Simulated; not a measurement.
**Element substitutions in Si**

The reference is Si in the diamond structure (space group Fd-3m, No. 227; a = 5.434 Å).

Each row replaces one element on all its sites; cell and atoms are relaxed.

Computed with DFT with PBEsol, PAW potentials and a 420 eV plane-wave cutoff, no spin-orbit coupling.

Candidates:
(a) Si → P
(b) Si → Mo
(c) Si → Os

For the base:

- Volume per atom: 20.05 Å³

**Question.** Order them by volume per atom, lowest first.

**Answer.** (a) Si → P (19.40 Å³), (c) Si → Os (20.81 Å³), (b) Si → Mo (22.08 Å³)

Stability against distortions was not tested. As relaxed here, P, Mo and Os are hypothetical phases, not in the database extracts checked. The final runs are not spin-polarised.
